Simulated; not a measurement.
Base system: BP in the zinc blende structure (space group F-43m, No. 216; a = 4.5483 Å).

(Cell as relaxed with PBE.)

Levels (PAW, earlier PAW set): PBE (420 eV, no spin-orbit coupling); r2SCAN (500 eV, no spin-orbit coupling).

Each level relaxes its own structure.

```csv
base,PBE,r2SCAN
volume per atom,11.76 Å³,11.67 Å³
lattice parameter a,4.548 Å,4.536 Å
band gap,1.25 eV,1.41 eV
```

Modification: holes 7.0×10^20 cm⁻³, on a uniform background at fixed cell.

| quantity | PBE | r2SCAN |
|---|---|---|
| gap character | indirect, Γ → a point along ⟨100⟩, about 1.1 Å⁻¹ from Γ | ? |
| gap between the host's bands | 1.26 eV | ? |
| shift of the gap caused by the change | +0.01 eV | ? |

Problem. Predict the r2SCAN column.

Solution. 
- gap character, r2SCAN: indirect, Γ → a point along ⟨100⟩, about 1.1 Å⁻¹ from Γ
- gap between the host's bands, r2SCAN: 1.42 eV
- shift of the gap caused by the change, r2SCAN: +0.01 eV

PBE's gap between the host's bands lies 0.16 eV below r2SCAN's; the two agree on the gap character and shift of the gap caused by the change. Neither level is exact; r2SCAN is the comparison here, not a measurement.

Carriers are added with a uniform compensating background; total energy and stress of such cells depend on the potential's zero and are not compared; many-body gap narrowing is missing at this level. No phonon test of stability was made.
